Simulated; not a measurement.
Start from Be2C (space group Fm-3m, No. 225).

```
CELL_PARAMETERS angstrom
      0.00000     2.16425     2.16425
      2.16425     0.00000     2.16425
      2.16425     2.16425     0.00000
ATOMIC_POSITIONS crystal
  Be 0.25000 0.25000 0.25000
  Be 0.75000 0.75000 0.75000
  C  0.00000 0.00000 0.00000
```

Cartesian axes are those of the cell as printed.

Method: PBE, PAW, cutoff 420 eV, without spin-orbit coupling.

It is then changed as follows: a pure shear with ε_xy = ε_yx = 0.0086; the atoms relax in the strained cell.

**Question.** Predict the stress tensor and what it implies for the stiffness.

**Answer.** Stress of the strained cell less that of the base (GPa, compression positive):
```
   0.10   -3.50    0.00
  -3.50    0.10    0.00
   0.00    0.00    0.04
```

Then −Δσ/γ with γ = 2ε = 0.0172 gives relaxed-ion elastic constants: C66 ≈ 203 GPa.

Stability against distortions was not tested.
